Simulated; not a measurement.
Y on the 1x1 (100) surface of rock-salt ZrN (cut with top plane N + Zr), one in a 2x1 cell, energies for each (21.1 Å²). Energies are against an atom of hcp Y, without zero-point or thermal terms; each row is named by its start.

Level of theory: PBE (plane waves to 420 eV, PAW).

Task: Which site binds most strongly?
A) top N
B) hollow N-N-Zr-Zr
C) top Zr

Result: A, top N. Adsorption energies: top N 0.59 eV; hollow N-N-Zr-Zr 1.28 eV; top Zr 2.41 eV.
